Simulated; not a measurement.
An input for Hf 3C with intrinsic stacking, 8 layers (in a parent form that need not be the stable one):

Input:
```yaml
crystal:
  lattice:
    - [3.171536417, 0.0, 0.0]
    - [-1.585768209, 2.746631107, 0.000000016]
    - [0.0, 0.000000124, 20.716389134]
  atoms:
    - { symbol: Hf, position: [0.0, 0.0, 0.0] }
    - { symbol: Hf, position: [0.3333333, 0.6666667, 0.125] }
    - { symbol: Hf, position: [0.6666667, 1.3333333, 0.25] }
    - { symbol: Hf, position: [0.0, 0.0, 0.375] }
    - { symbol: Hf, position: [0.3333333, 0.6666667, 0.5] }
    - { symbol: Hf, position: [0.6666667, 1.3333333, 0.625] }
    - { symbol: Hf, position: [0.0, 0.0, 0.75] }
    - { symbol: Hf, position: [0.3333333, 0.6666667, 0.875] }
basis:
  ecutwfc: 420
  ecutrho_ratio: 4
  xc_grid: 2
kpoints:
  mp_grid: { grid: [21, 21, 3] }
hamiltonian:
  xc: pbe
  dispersion: none
  pseudopotentials: { kind: paw }
scf:
  n_extra_bands: 31
  occupations: { method: fermi_dirac, width: 0.05 }
output:
  forces: true
  stress: true
relax:
  f_tol: 0.01
  max_steps: 60
  cell: { fix: [a, b, gamma], stress_tol: 0.03 }
```

All values below come from PBE (plane waves to 420 eV, PAW). Spin–orbit coupling is left out. Its k-point mesh 21×21×3, Fermi–Dirac width 0.05 eV.

Write the closing report of this run, without the band table and long remarks, to eight decimals at most.


```
SCF converged after 6 iterations
Free energy (F): -125770.486272 eV
Harris-Foulkes:  -125770.486272 eV  (|F-HF|=1.46e-11)
Internal energy: -125770.399594 eV  (E = F + TS)
E sigma→0 (E₀):  -125770.442933 eV
Entropy (-TS):   -0.086678 eV (-10.835 meV/atom)
Fermi energy:    19.640738 eV
--- Per-component energies (eV) ---
  E_band       = 267.645082
  E_kinetic    = 3393.168243
  E_local      = -40671.648690  (includes V_loc(G=0)·N_el)
  E_nonlocal   = -9955.036297
  E_hartree    = 19127.036099
  E_xc         = -2400.554429
  E_vxc        = -2129.121089  (∫ρ·V_xc dr)
  E_paw        = -55422.078032  (= ΣΔE_a)
  E_vpaw       = 11376.210816  (= ΣTr[D̂ρ^β])
  E_aug_tail   = -0.000010  (compensation charges beyond the density's cutoff)
  E_ewald      = -39841.286478
  E_smearing   = -0.086678  (= −TS)
  E_closure    = 0.000000  (closes the sum)
  Σ components = -125770.486272   (vs F -125770.486272, Δ=0.00e0)
--- Forces (eV/Å), atoms counted from 1 ---
  atom   1  Hf     0.00000000     0.00000000     0.00375311
  atom   2  Hf    0.00000000    0.00000000    -0.00299678
  atom   3  Hf    0.00000000     0.00000000     0.00104032
  atom   4  Hf     0.00000000    0.00000000    -0.00315781
  atom   5  Hf    0.00000000     0.00000000     0.00315781
  atom   6  Hf     0.00000000    0.00000000    -0.00104032
  atom   7  Hf     0.00000000     0.00000000     0.00299678
  atom   8  Hf    0.00000000    0.00000000    -0.00375311
  max |Σ_I F_I| component: 9.25e-18 eV/Å
--- Stress (GPa, compression-positive) ---
        0.707169      0.000000      0.000000
       0.000000       0.707169      0.000000
       0.000000      0.000000      -0.017300
  P = ⅓ Tr σ = 0.4657 GPa (4.657 kbar)
--- Relaxed structure (4 steps of the walk, 3 accepted, 1 SCFs on fresh bases) ---
  F+E_penalty+E_count = -125770.48627171 eV   max|allowed force component| = 3.753e-3 eV/Å   (the final SCF, on the basis selected at the relaxed cell)
  cell:  # Å, volume = 179.8526 Å³
    - [3.17153642, 0.0, 0.0]
    - [-1.58576821, 2.74663111, 0.0]
    - [0.0, 1.65462113e-9, 20.64650934]
  atoms:
    - { symbol: Hf, position: [0.0, 0.0, 2.27809776e-5] }
    - { symbol: Hf, position: [0.33333333, 0.66666667, 0.12382960] }
    - { symbol: Hf, position: [0.66666667, 1.33333333, 0.24920282] }
    - { symbol: Hf, position: [0.0, 0.0, 0.37480735] }
    - { symbol: Hf, position: [0.33333333, 0.66666667, 0.50019265] }
    - { symbol: Hf, position: [0.66666667, 1.33333333, 0.62579718] }
    - { symbol: Hf, position: [0.0, 0.0, 0.75117040] }
    - { symbol: Hf, position: [0.33333333, 0.66666667, 0.87497722] }
```

Cost: about 17 core-minutes (a rough figure).
